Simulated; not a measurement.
```yaml
crystal:
  lattice:
    - [3.57128, 0.00032, -0.07115]
    - [0.00051, 3.57094, 0.08920]
    - [-0.43187, 2.36550, 29.69445]
  atoms:
    - { symbol: C, position: [0.00482, 0.98571, 0.05221] }
    - { symbol: C, position: [0.50640, 0.48565, 0.05220] }
    - { symbol: C, position: [0.16973, 0.33876, 0.02459] }
    - { symbol: C, position: [0.82946, 0.67866, 0.02405] }
    - { symbol: C, position: [0.52240, 0.93178, 0.11374] }
    - { symbol: C, position: [0.02260, 0.43239, 0.11253] }
    - { symbol: C, position: [0.75301, 0.19745, 0.08295] }
    - { symbol: C, position: [0.27474, 0.71930, 0.08288] }
    - { symbol: C, position: [0.03976, 0.87957, 0.17342] }
    - { symbol: C, position: [0.53983, 0.37958, 0.17342] }
    - { symbol: C, position: [0.28019, 0.15677, 0.14328] }
    - { symbol: C, position: [0.78210, 0.65488, 0.14325] }
    - { symbol: C, position: [0.55710, 0.82703, 0.23375] }
    - { symbol: C, position: [0.05713, 0.32705, 0.23370] }
    - { symbol: C, position: [0.79808, 0.10292, 0.20357] }
    - { symbol: C, position: [0.29884, 0.60369, 0.20357] }
    - { symbol: C, position: [0.07441, 0.77447, 0.29403] }
    - { symbol: C, position: [0.57447, 0.27452, 0.29403] }
    - { symbol: C, position: [0.31582, 0.05073, 0.26387] }
    - { symbol: C, position: [0.81573, 0.55082, 0.26387] }
    - { symbol: C, position: [0.59166, 0.72205, 0.35419] }
    - { symbol: C, position: [0.09195, 0.22170, 0.35457] }
    - { symbol: C, position: [0.83328, 0.99846, 0.32415] }
    - { symbol: C, position: [0.33287, 0.49807, 0.32415] }
    - { symbol: C, position: [0.10872, 0.66782, 0.41554] }
    - { symbol: C, position: [0.61050, 0.16909, 0.41555] }
    - { symbol: C, position: [0.35226, 0.94385, 0.38438] }
    - { symbol: C, position: [0.84829, 0.44783, 0.38428] }
    - { symbol: C, position: [0.21178, 0.03473, 0.51945] }
    - { symbol: C, position: [0.13265, 0.11103, 0.47499] }
    - { symbol: C, position: [0.88204, 0.90900, 0.44387] }
    - { symbol: C, position: [0.35137, 0.37896, 0.44351] }
    - { symbol: O, position: [0.62145, 0.08480, 0.62702] }
    - { symbol: O, position: [0.11717, 0.56984, 0.63561] }
    - { symbol: O, position: [0.05485, 0.75754, 0.54798] }
    - { symbol: O, position: [0.48416, 0.19503, 0.54270] }
    - { symbol: O, position: [0.66654, 0.92132, 0.80107] }
    - { symbol: O, position: [0.16958, 0.41202, 0.81170] }
    - { symbol: O, position: [0.14422, 0.48900, 0.72430] }
    - { symbol: O, position: [0.64101, 0.99820, 0.71325] }
    - { symbol: O, position: [0.74067, 0.77870, 0.97833] }
    - { symbol: O, position: [0.22746, 0.29206, 0.98029] }
    - { symbol: O, position: [0.19681, 0.33543, 0.89739] }
    - { symbol: O, position: [0.69287, 0.84461, 0.89006] }
    - { symbol: Zr, position: [0.12775, 0.03636, 0.67499] }
    - { symbol: Zr, position: [0.58819, 0.62006, 0.58799] }
    - { symbol: Zr, position: [0.18169, 0.87912, 0.85048] }
    - { symbol: Zr, position: [0.65527, 0.45475, 0.76277] }
    - { symbol: Zr, position: [0.71090, 0.30701, 0.93708] }
```

The first 32 atoms are the substrate (C-dia), the rest the film (ZrO2-c).

Calculation: PBE (plane waves to 420 eV, PAW). Scalar-relativistic, without spin–orbit coupling; PBE gaps are too small against experiment. Its k-point mesh 7×7×1, Fermi–Dirac width 0.05 eV.

Problem. Describe the bonding at the interfaces and give the slope of the mean potential energy in the substrate.

Solution. A periodic stack without vacuum, cubic ZrO2 (0 0 1) on diamond (0 0 1) (film strained to the substrate, faces as cut): substrate slab C32, film O12Zr5, surface cells [[0, -1], [2, 1]] and [[1, 0], [1, 1]], film strained by -1.3 and -1.3 %, faces C/C and O/O as cut, then relaxed (like faces can put a slab off its formula).
```
Item                                                                                                      Result
-------------------------------------------------------------------------------  -------------------------------
interface area                                                                                           12.8 Å²
period                                                                                                   29.61 Å
gaps between the outermost planes at the two interfaces                                          0.69 and 1.30 Å
C–O contacts across the interfaces within 1.22 times the sum of covalent radii                    4, mean 1.37 Å
C–Zr contacts across the interfaces within 1.22 times the sum of covalent radii                   3, mean 2.93 Å
spin-polarised check at this geometry                                            no net moment (absolute 0.56 μB/cell), energy -0.01 eV
slope of the mean potential energy in the substrate                                               +3.4 MV/cm × e
```
